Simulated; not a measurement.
Base system: MoS2 in the 3R-MoS2 type structure (space group R3m, No. 160; a = 3.175 Å, c = 18.585 Å (hexagonal axes); layered, stacked along the Cartesian z axis).

Computed with r2SCAN+rVV10, no spin-orbit coupling.

One change was made to it. Results:

```csv
quantity,base,after
shortest interatomic distance,2.403 Å,2.359 Å
c/a ratio,5.853,5.590
density,4.91 g/cm³,2.83 g/cm³
```

### Question
Which of these changes matches the shifts?
(A) Mo → Si
(B) Mo → Ir
(C) Mo → Re
(D) Mo → W

### Answer
A, Mo → Si. For comparison, the shortest interatomic distance in the other runs: Mo → W gives 2.407 Å; Mo → Ir gives 2.345 Å; Mo → Re gives 2.390 Å.

The magnetic state is the one reached from the starting moments; the real material's order can differ, and small cells can't hold many antiferromagnetic ones. No phonon test of stability was made. As relaxed here, SiS2, IrS2 and ReS2 are hypothetical phases, not in the database extracts checked. Spin-polarised in the final run: ReS2; the other runs are not. An odd electron count without spin: IrS2. IrS2 changed shape or symmetry markedly on relaxing and may have left the parent's structure type. IrS2 has a high density of states at the Fermi level and may be magnetic at this level.
